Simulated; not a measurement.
Subject: the energy of the reaction as written. Reaction: 2 cell B → cell A + O (atom). The sign is products less reactants.

Cell A: a slab of composition Li16Nb16O47 built on LiNbO3 (R3c) (2 -1 -1 0), with 53 atoms on that crystal's sites, 79 atoms, oblique cell of 15.20 × 8.99 Å (84.0 Å²), symmetry P1 within 0.02 Å, 9.9 Å thick under 16 Å of vacuum, in-plane vectors held at the crystal's; planes from bottom to top: Li4Nb4O8 | O4 | Li4Nb4O8 | O4 | Li8Nb8O23, its two faces unlike (dipole correction applied); spin state with PBE: run without spin, k-point mesh 3×4×1.
```
CELL_PARAMETERS angstrom
     15.19709     0.00000     0.00000
     -7.08939     5.52667     0.00000
      0.00000     0.00000    25.81151
ATOMIC_POSITIONS crystal
  Li 0.37289 0.70554 0.33927
  Li 0.15042 0.82010 0.31705
  Li 0.45318 0.34611 0.46110
  Li 0.15768 0.31246 0.45588
  Li 0.39046 0.78090 0.54251
  Li 0.19534 0.84929 0.53196
  Li 0.29499 0.17474 0.65274
  Li 0.20006 0.33976 0.65076
  Nb 0.51959 0.30326 0.34588
  Nb 0.20075 0.17596 0.35215
  Nb 0.47372 0.69439 0.45001
  Nb 0.27125 0.78820 0.44055
  Nb 0.50335 0.26884 0.55760
  Nb 0.21761 0.19561 0.55258
  Nb 0.49924 0.69432 0.62855
  Nb 0.23507 0.73737 0.64475
  O  0.06724 0.90792 0.31132
  O  0.14163 0.30048 0.32675
  O  0.10273 0.55442 0.31124
  O  0.32958 0.17054 0.34484
  O  0.36822 0.52799 0.38657
  O  0.36645 0.92484 0.37829
  O  0.09490 0.42149 0.41462
  O  0.11822 0.73751 0.43579
  O  0.10664 0.03681 0.41541
  O  0.34242 0.69419 0.46946
  O  0.37863 0.05157 0.48891
  O  0.35415 0.40328 0.48874
  O  0.08845 0.89635 0.51649
  O  0.10551 0.22152 0.52967
  O  0.10636 0.53390 0.51911
  O  0.34558 0.20001 0.57406
  O  0.34641 0.54367 0.58488
  O  0.34552 0.90188 0.58523
  O  0.10467 0.40700 0.62633
  O  0.15966 0.82975 0.66006
  O  0.12859 0.06242 0.62027
  O  0.36362 0.84573 0.69036
  O  0.38729 0.48435 0.68173
  Li 0.87161 0.70145 0.33708
  Li 0.64941 0.81736 0.32213
  Li 0.95599 0.35241 0.46233
  Li 0.64593 0.30327 0.46138
  Li 0.90191 0.77329 0.54447
  Li 0.68426 0.82027 0.53824
  Li 0.80704 0.16150 0.66430
  Li 0.55933 0.13120 0.66116
  Nb 0.01639 0.29906 0.34822
  Nb 0.69864 0.17344 0.35446
  Nb 0.97611 0.70035 0.44792
  Nb 0.76665 0.78073 0.44254
  Nb 0.99838 0.25314 0.55556
  Nb 0.73272 0.21107 0.55176
  Nb 0.96505 0.69142 0.65493
  Nb 0.75093 0.72845 0.64697
  O  0.56633 0.90490 0.31372
  O  0.64404 0.30288 0.32572
  O  0.60815 0.56128 0.30954
  O  0.82782 0.16798 0.34870
  O  0.87152 0.53112 0.38510
  O  0.86569 0.92367 0.38077
  O  0.59475 0.42180 0.41238
  O  0.61629 0.73644 0.43308
  O  0.60642 0.04293 0.41783
  O  0.84303 0.69380 0.46960
  O  0.86768 0.04322 0.49080
  O  0.85190 0.40026 0.49065
  O  0.59445 0.90033 0.51932
  O  0.61345 0.22695 0.54008
  O  0.61258 0.52786 0.51240
  O  0.84970 0.19685 0.57886
  O  0.87409 0.54700 0.59201
  O  0.86757 0.90735 0.58908
  O  0.58997 0.37344 0.62910
  O  0.59909 0.66545 0.60354
  O  0.62370 0.03206 0.62847
  O  0.86936 0.73772 0.68239
  O  0.75548 0.89485 0.68787
  O  0.88519 0.44147 0.69201
```

Cell B: a slab of composition Li8Nb8O24 built on LiNbO3 (R3c) (2 -1 -1 0), with 26 atoms on that crystal's sites, 40 atoms, oblique cell of 7.60 × 8.99 Å (42.0 Å²), symmetry Pc within 0.02 Å, 9.8 Å thick under 16 Å of vacuum, in-plane vectors held at the crystal's; planes from bottom to top: Li2Nb2O4 | O2 | Li2Nb2O6 × 2 | O2 | Li2Nb2O4; spin state with PBE: run without spin, k-point mesh 5×4×1.
```yaml
crystal:
  lattice:
    - [7.59854, 0.00000, 0.00000]
    - [-7.08939, 5.52667, 0.00000]
    - [0.00000, 0.00000, 25.81151]
  atoms:
    - { symbol: Li, position: [0.74387, 0.70856, 0.33677] }
    - { symbol: Li, position: [0.29829, 0.81168, 0.31960] }
    - { symbol: Li, position: [0.90641, 0.34754, 0.46330] }
    - { symbol: Li, position: [0.30915, 0.29593, 0.45677] }
    - { symbol: Li, position: [0.80915, 0.79593, 0.54323] }
    - { symbol: Li, position: [0.40641, 0.84754, 0.53670] }
    - { symbol: Li, position: [0.79829, 0.31168, 0.68040] }
    - { symbol: Li, position: [0.24387, 0.20856, 0.66323] }
    - { symbol: Nb, position: [0.03495, 0.29480, 0.34693] }
    - { symbol: Nb, position: [0.39490, 0.16685, 0.35088] }
    - { symbol: Nb, position: [0.94348, 0.68594, 0.44600] }
    - { symbol: Nb, position: [0.53883, 0.78156, 0.44107] }
    - { symbol: Nb, position: [0.03883, 0.28156, 0.55893] }
    - { symbol: Nb, position: [0.44348, 0.18594, 0.55400] }
    - { symbol: Nb, position: [0.89490, 0.66685, 0.64912] }
    - { symbol: Nb, position: [0.53495, 0.79480, 0.65307] }
    - { symbol: O, position: [0.12804, 0.89756, 0.31079] }
    - { symbol: O, position: [0.27030, 0.28616, 0.32339] }
    - { symbol: O, position: [0.20806, 0.55117, 0.31025] }
    - { symbol: O, position: [0.65396, 0.16501, 0.34569] }
    - { symbol: O, position: [0.72540, 0.52633, 0.38396] }
    - { symbol: O, position: [0.72639, 0.91662, 0.37804] }
    - { symbol: O, position: [0.19048, 0.41307, 0.41308] }
    - { symbol: O, position: [0.20930, 0.71132, 0.42945] }
    - { symbol: O, position: [0.21066, 0.03417, 0.41409] }
    - { symbol: O, position: [0.69097, 0.70112, 0.46938] }
    - { symbol: O, position: [0.72554, 0.03958, 0.48434] }
    - { symbol: O, position: [0.69620, 0.40182, 0.48619] }
    - { symbol: O, position: [0.19620, 0.90182, 0.51381] }
    - { symbol: O, position: [0.19097, 0.20112, 0.53062] }
    - { symbol: O, position: [0.22554, 0.53958, 0.51566] }
    - { symbol: O, position: [0.70930, 0.21132, 0.57055] }
    - { symbol: O, position: [0.71066, 0.53417, 0.58591] }
    - { symbol: O, position: [0.69048, 0.91307, 0.58692] }
    - { symbol: O, position: [0.22639, 0.41662, 0.62196] }
    - { symbol: O, position: [0.15396, 0.66501, 0.65431] }
    - { symbol: O, position: [0.22540, 0.02633, 0.61604] }
    - { symbol: O, position: [0.77030, 0.78616, 0.67661] }
    - { symbol: O, position: [0.70806, 0.05117, 0.68975] }
    - { symbol: O, position: [0.62804, 0.39756, 0.68921] }
```

Reference: an isolated O atom (triplet) in a box of 11 × 11 × 12 Å.

Plane-wave PAW calculations with the program, its default PAW set, cutoff 420 eV, 500 eV for r2SCAN. The structures are at rest with PBE, within the held lattices; other levels are single points on them. HSE06 runs on coarser k-point meshes, mended by the PBE difference between the two meshes. Neutral cells; Fermi-Dirac smearing of at most 0.05 eV in the solids, energies taken to zero width. The lattices are those relaxed with PBE or held as stated, so at other levels the solids can be strained, which adds to the spread. Larger cells are relaxed from a start prepared with the learned potential CHGNet, on a coarser mesh till forces fall under 0.03 eV/Å, which some starts already meet. A dispersion term (D3(BJ), or D4 for r2SCAN) was computed beside these levels and is taken off wherever the name lacks it. The PAW files were made for PBE and serve at the other functionals too. Space groups of crystals are read within 0.01 Å. Static lattices, no vibrational contributions. No structure search was made; lower ones may exist. No Hubbard U is applied. Cell A keeps the two electrons that the lost O leaves behind and was run without spin, so states with these electrons unpaired on Nb, which may lie lower, above all with HSE06, aren't covered. No correction for cell size. The cells' k-point meshes differ in density, so the last digit is unsettled. Cell B has symmetry Pc within 0.02 Å and got no random move, so less symmetric positions, which may lie lower, weren't tried.

**Question.** Estimate the value that HSE06 returns for this input.

**Answer.** 7.02 eV, for 2 cell B → cell A + O (atom).

**Question.** What do the other levels give, and how wide is the spread?

**Answer.** 
| Functional | value (eV) | less HSE06 |
|---|---|---|
| PBE | 6.98 | -0.04 |
| r2SCAN | 6.95 | -0.07 |

The levels shown span only 0.07 eV, too little to tell them apart.
